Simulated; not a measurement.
**PBE against r2SCAN: AlN, 6 layers**

The parent structure is AlN in the zinc blende structure (space group F-43m, No. 216; a = 4.4025 Å). Axes: x, y, z lie along the cube axes.

(Cell as relaxed with PBE.)

Levels (PAW, earlier PAW set): PBE (420 eV, no spin-orbit coupling); r2SCAN (500 eV, no spin-orbit coupling).

Each level relaxes its own structure.

| base | PBE | r2SCAN |
|---|---|---|
| volume per atom | 10.67 Å³ | 10.43 Å³ |
| lattice parameter a | 4.403 Å | 4.370 Å |
| band gap | 3.31 eV | 3.93 eV |

The change: a free-standing slab of 6 layers (12 atoms, 2 a layer) is cut normal to [110], with 15 Å of vacuum and the in-plane cell held at bulk.

```tsv
quantity	PBE	r2SCAN
band gap	2.57 eV	[?]
shift of the gap caused by the change	-0.74 eV	[?]
smallest direct gap	2.86 eV	[?]
excess energy per area of both faces (slab less bulk energy over the cell's area: twice a surface energy)	4.45 J/m²	[?]
```

**Question.** What does r2SCAN give?

**Answer.** 
- band gap, r2SCAN: 3.15 eV
- shift of the gap caused by the change, r2SCAN: -0.79 eV
- smallest direct gap, r2SCAN: 3.45 eV
- excess energy per area of both faces (slab less bulk energy over the cell's area: twice a surface energy), r2SCAN: 5.04 J/m²

PBE's band gap lies 0.58 eV below r2SCAN's; PBE's shift of the gap caused by the change lies 0.045 eV above r2SCAN's; PBE's smallest direct gap lies 0.59 eV below r2SCAN's; PBE's excess energy per area of both faces lies 0.59 J/m² below r2SCAN's. Neither level is exact; r2SCAN is the comparison here, not a measurement.

Slab and bulk use different k-meshes, which limits the precision of the excess energy. Whether these cells are dynamically stable was not tested. This is not the structure that AlN has at room temperature and ambient pressure.
